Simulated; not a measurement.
Consider Zn in the hcp (Mg type) structure (space group P6_3/mmc, No. 194; cell relaxed with PBE, which stretches c well beyond the measured value: a = 2.6226 Å, c = 5.1887 Å). Axes: x lies along a and z along c of the hexagonal cell.

Calculations: DFT with PBE, PAW potentials and a 420 eV plane-wave cutoff, no spin-orbit coupling.

Before the change:

* **Shortest interatomic distance**: 2.623 Å

One thing is altered: a free-standing slab of 5 layers (5 atoms) is cut normal to the z axis, with 15 Å of vacuum and the in-plane cell held at bulk.

Q: Predict the new excess energy per area of both faces.

A: The excess energy per area of both faces (slab less bulk energy over the cell's area: twice a surface energy) comes out as 0.7 J/m² (uncertain by up to 0.1 J/m²).

Q: What happens to the change of the spacing d23 from its bulk value of 2.594 Å?

A: The change of the spacing d23 from its bulk value of 2.594 Å comes out as -3.5 %.

Q: What does the calculation give for the layer's space group after the change?

A: The layer's space group (with vacuum) amounts to P-6m2 (No. 187).

Q: Predict the new change of the spacing d12 from its bulk value of 2.594 Å.

A: The change of the spacing d12 from its bulk value of 2.594 Å comes out as -2.0 %.

Slab and bulk use different k-meshes, which limits the precision of the excess energy. Each relaxation kept the symmetry of its starting cell; stability was not tested.
